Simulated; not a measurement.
Base system: Mo in the bcc (W type) structure (space group Im-3m, No. 229; relaxed with 0.1 eV smearing).

```
CELL_PARAMETERS angstrom
     -1.58057     1.58057     1.58057
      1.58057    -1.58057     1.58057
      1.58057     1.58057    -1.58057
ATOMIC_POSITIONS crystal
  Mo 0.00000 0.00000 0.00000
```

Cartesian axes are those of the cell as printed.

Computed with DFT with PBE, PAW potentials and a 420 eV plane-wave cutoff, no spin-orbit coupling.

It is then changed as follows: uniaxial strain ε_zz = +1.50 %, all other strain components held at zero; the atoms relax in the strained cell.

**Question.** Predict the stress tensor and what it implies for the stiffness.

**Answer.** Stress of the strained cell less that of the base (GPa, compression positive):
```
   -2.3     0.0     0.0
    0.0    -2.3     0.0
    0.0     0.0    -6.5
```

Then −Δσ_ii/ε with ε = 0.0150 gives secant stiffness values (nonlinear terms included at this strain): C33 ≈ 437 GPa, C13 ≈ 153 GPa and C23 ≈ 153 GPa.

As a check, the harmonic strain energy −½ V₀ Δσ:ε is 4.8 meV/atom; the computed energy rise is 4.9 meV/atom.

Stability against distortions was not tested. All final runs are without spin polarisation.
